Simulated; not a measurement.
Antifluorite K2Te was calculated with PBE-D3(BJ) (PAW).

Numerical settings: plane-wave cutoff 520 eV, scalar-relativistic PAW data made under PBE.

Computed at the level's own relaxed cell.

Predict the equilibrium volume per atom and lattice constant a.


- equilibrium volume per atom = 43.97 Å³/atom
- lattice constant a = 8.081 Å

Note: the relaxation could not lower the start's symmetry, so the cell can be a saddle point above a distorted one.

Spin–orbit coupling is not included.

The computed numbers hold no vibrational or temperature effects.

Cost on a shared machine: about 28 core-seconds (a rough figure).

The program is a code for electronic structure.
